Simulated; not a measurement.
A structure of (CaO)15/(ZrC)3 rock salt (001) superlattice on ZrC off equilibrium:

```
CELL_PARAMETERS angstrom
      3.32992     0.00000     0.00000
      0.00000     3.32992     0.00000
      0.00000     0.00000    44.02485
ATOMIC_POSITIONS crystal
  Ca 0.00000 0.00000 0.00000
  O  0.50000 0.50000 0.00000
  Ca 0.50000 0.50000 0.05597
  O  0.00000 0.00000 0.05597
  Ca 0.00000 0.00000 0.11195
  O  0.50000 0.50000 0.11195
  Ca 0.50000 0.50000 0.16792
  O  0.00000 0.00000 0.16792
  Ca 0.00000 0.00000 0.22389
  O  0.50000 0.50000 0.22389
  Ca 0.50000 0.50000 0.27987
  O  0.00000 0.00000 0.27987
  Ca 0.00000 0.00000 0.33584
  O  0.50000 0.50000 0.33584
  Ca 0.50000 0.50000 0.39182
  O  0.00000 0.00000 0.39182
  Ca 0.00000 0.00000 0.44779
  O  0.50000 0.50000 0.44779
  Ca 0.50000 0.50000 0.50376
  O  0.00000 0.00000 0.50376
  Ca 0.00000 0.00000 0.55974
  O  0.50000 0.50000 0.55974
  Ca 0.50000 0.50000 0.61571
  O  0.00000 0.00000 0.61571
  Ca 0.00000 0.00000 0.67168
  O  0.50000 0.50000 0.67168
  Ca 0.50000 0.50000 0.72766
  O  0.00000 0.00000 0.72766
  Ca 0.00000 0.00000 0.78363
  O  0.50000 0.50000 0.78363
  Zr 0.50000 0.50000 0.83835
  C  0.00000 0.00000 0.83835
  Zr 0.00000 0.00000 0.89182
  C  0.50000 0.50000 0.89182
  Zr 0.50000 0.50000 0.94528
  C  0.00000 0.00000 0.94528
```

Method: PBE (plane waves to 420 eV, PAW). Spin–orbit coupling is left out. Its k-point mesh 11×11×1, Fermi–Dirac width 0.05 eV.

Question: What forces act on the atoms (eV/Å, in the order given), and what is the pressure?

Answer: 
```json
[
 {"atom": "Ca1", "Fx": "0.000", "Fy": "0.000", "Fz": "0.796"},
 {"atom": "O2", "Fx": "0.000", "Fy": "0.000", "Fz": "-0.352"},
 {"atom": "Ca3", "Fx": "0.000", "Fy": "0.000", "Fz": "0.027"},
 {"atom": "O4", "Fx": "0.000", "Fy": "0.000", "Fz": "0.088"},
 {"atom": "Ca5", "Fx": "0.000", "Fy": "0.000", "Fz": "-0.002"},
 {"atom": "O6", "Fx": "0.000", "Fy": "0.000", "Fz": "-0.007"},
 {"atom": "Ca7", "Fx": "0.000", "Fy": "0.000", "Fz": "0.000"},
 {"atom": "O8", "Fx": "0.000", "Fy": "0.000", "Fz": "0.001"},
 {"atom": "Ca9", "Fx": "0.000", "Fy": "0.000", "Fz": "0.000"},
 {"atom": "O10", "Fx": "0.000", "Fy": "0.000", "Fz": "0.000"},
 {"atom": "Ca11", "Fx": "0.000", "Fy": "0.000", "Fz": "0.000"},
 {"atom": "O12", "Fx": "0.000", "Fy": "0.000", "Fz": "0.000"},
 {"atom": "Ca13", "Fx": "0.000", "Fy": "0.000", "Fz": "0.000"},
 {"atom": "O14", "Fx": "0.000", "Fy": "0.000", "Fz": "0.000"},
 {"atom": "Ca15", "Fx": "0.000", "Fy": "0.000", "Fz": "0.000"},
 {"atom": "O16", "Fx": "0.000", "Fy": "0.000", "Fz": "0.000"},
 {"atom": "Ca17", "Fx": "0.000", "Fy": "0.000", "Fz": "0.000"},
 {"atom": "O18", "Fx": "0.000", "Fy": "0.000", "Fz": "0.000"},
 {"atom": "Ca19", "Fx": "0.000", "Fy": "0.000", "Fz": "0.000"},
 {"atom": "O20", "Fx": "0.000", "Fy": "0.000", "Fz": "0.000"},
 {"atom": "Ca21", "Fx": "0.000", "Fy": "0.000", "Fz": "0.000"},
 {"atom": "O22", "Fx": "0.000", "Fy": "0.000", "Fz": "0.000"},
 {"atom": "Ca23", "Fx": "0.000", "Fy": "0.000", "Fz": "0.000"},
 {"atom": "O24", "Fx": "0.000", "Fy": "0.000", "Fz": "-0.001"},
 {"atom": "Ca25", "Fx": "0.000", "Fy": "0.000", "Fz": "0.002"},
 {"atom": "O26", "Fx": "0.000", "Fy": "0.000", "Fz": "0.007"},
 {"atom": "Ca27", "Fx": "0.000", "Fy": "0.000", "Fz": "-0.027"},
 {"atom": "O28", "Fx": "0.000", "Fy": "0.000", "Fz": "-0.088"},
 {"atom": "Ca29", "Fx": "0.000", "Fy": "0.000", "Fz": "-0.796"},
 {"atom": "O30", "Fx": "0.000", "Fy": "0.000", "Fz": "0.352"},
 {"atom": "Zr31", "Fx": "0.000", "Fy": "0.000", "Fz": "0.219"},
 {"atom": "C32", "Fx": "0.000", "Fy": "0.000", "Fz": "0.383"},
 {"atom": "Zr33", "Fx": "0.000", "Fy": "0.000", "Fz": "0.000"},
 {"atom": "C34", "Fx": "0.000", "Fy": "0.000", "Fz": "0.000"},
 {"atom": "Zr35", "Fx": "0.000", "Fy": "0.000", "Fz": "-0.219"},
 {"atom": "C36", "Fx": "0.000", "Fy": "0.000", "Fz": "-0.383"}
]
```

Pressure: 3.42 GPa.
